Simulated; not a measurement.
Al4C3 (R-3m, No. 166) was calculated with PBE0 (plane waves, PAW).

Settings: plane-wave cutoff 500 eV, 8×8×8 k mesh, gaussian smearing 0.02 eV, scalar-relativistic PAW data made under PBE.

Cell (relaxed with r²SCAN):

```cif
data_C9Al12
_chemical_formula_sum 'Al12 C9'
_space_group_name_H-M_alt 'R-3m :H'
_space_group_IT_number 166
_space_group_name_Hall '-R 3 2"'
_cell_length_a 3.33714
_cell_length_b 3.33714
_cell_length_c 24.94794
_cell_angle_alpha 90.000
_cell_angle_beta 90.000
_cell_angle_gamma 120.000
loop_
_atom_site_label
_atom_site_type_symbol
_atom_site_symmetry_multiplicity
_atom_site_Wyckoff_symbol
_atom_site_fract_x
_atom_site_fract_y
_atom_site_fract_z
_atom_site_occupancy
Al1 Al 6 c 0.00000 0.00000 0.13013 1
Al2 Al 6 c 0.00000 0.00000 0.29348 1
C1 C 6 c 0.00000 0.00000 0.21675 1
C2 C 3 a 0.00000 0.00000 0.00000 1
```
(The calculation used a cell of 7 atoms; values per cell refer to that cell.)

**Question.** Predict the band gap.

**Answer.** 
- band gap: 2.85 eV (on the SCF k mesh)

Note: cell and atoms aren't relaxed at this level (largest force component 0.02 eV/Å, pressure -0.8 GPa).

The computed numbers hold no vibrational or temperature effects.

The program is a quantum-chemistry and plane-wave code.
